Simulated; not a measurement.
Defect calculation: Hf on the Ta site (Hf_Ta) in epsilon TaN

These are PBE, PAW (plane waves to 420 eV) values and carry that method's errors. Details: 72-site cell; 4×4×4 Γ-centred k-points; start: the Ta(2) site; no spin–orbit coupling; energies good to tenths of an eV; the relaxation kept the symmetry of the starting site; flagged in the runs: a host that isn't quite at rest in this cell.

Neighbours after relaxation, in Å: of the Hf atom: N 2.21, N 2.21, N 2.21, N 2.21, N 2.21, N 2.21.

Formation energies E_f are those of the neutral cell. Chemical conditions: N-richest allowed (Δμ(Ta) = -1.66 eV, Δμ(Hf) = -2.65 eV, bounded by Ta3N5 (Cmcm), rock-salt HfN; only phases computed here count, gases as isolated molecules at 0 K); Ta-richest allowed (Δμ(Ta) = -0.41 eV, Δμ(Hf) = -1.40 eV, bounded by Ta2N (P-31m), rock-salt HfN; only phases computed here count, gases as isolated molecules at 0 K). Reference phases: Hf: hcp Hf, Ta: bcc Ta.

| charge | moment (μB) | point group | largest move off a lattice site (Å) | E_f, N-richest allowed (eV) | E_f, Ta-richest allowed (eV) |
|---|---|---|---|---|---|
| 0 | not spin-polarised | C3h | 0.04 | -0.41 | -0.41 |

Point groups are those of the whole cell at tolerances of 0.03 and 0.1 Å ("near" where only the looser one holds); none is given for unsettled states.

Flagged in the runs: a host that isn't quite at rest in this cell.

All states together cost around 40 core-minutes (rough).
